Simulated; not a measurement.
## Worked sum: formation energy of BaO (rock salt, Fm-3m) from the elements

Subject: the formation energy of BaO (rock salt, Fm-3m) from the elements. Reaction: Ba (bcc) + 1/2 O2 (gas) → BaO (rock salt). Negative: the products are lower in energy. The value is per atom of the solid.

BaO (rock salt, Fm-3m), 2 atoms in the cell. Conventional cell: a = 5.5730 Å, b = 5.5730 Å, c = 5.5730 Å, α = 90.00°, β = 90.00°, γ = 90.00°.

The program with PAW potentials; structures come from PBE relaxations, nuclei static, no net charge. The program runs with its PAW set soft_1. Other levels take these structures. The lattices are those relaxed with PBE, so at other levels the solids can be strained, which adds to the spread. A dispersion term (D3(BJ), or D4 for r2SCAN) was computed beside these levels and is taken off wherever the name lacks it. Space groups of crystals are read within 0.01 Å. Spin-orbit coupling is left out.

Total energies of the cells in eV, at zero smearing width. They compare only within one column; the weights balance every element.

```json
[
 {"cell": "BaO (rock salt)", "atoms": "2", "weight": "+2", "r2SCAN+D4": "-6536.22882", "PBE": "-6519.70953"},
 {"cell": "Ba (bcc)", "atoms": "1", "weight": "−2", "r2SCAN+D4": "-5964.63876", "PBE": "-5949.69929"},
 {"cell": "O2 (gas)", "atoms": "2", "weight": "−1", "r2SCAN+D4": "-1131.97467", "PBE": "-1129.95062"}
]
```

r2SCAN+D4: 2 × (-6536.22882) − 2 × (-5964.63876) − (-1131.97467) = -11.205 eV; dividing by 4 atoms gives -2.80 eV/atom.

PBE: 2 × (-6519.70953) − 2 × (-5949.69929) − (-1129.95062) = -10.070 eV; dividing by 4 atoms gives -2.52 eV/atom.

What follows from the r2SCAN+D4 value: A formula unit of BaO has 2 atoms, so it forms with -2.8014 × 2 = -5.603 eV, or -540.6 kJ/mol at 96.485 kJ/mol per eV.
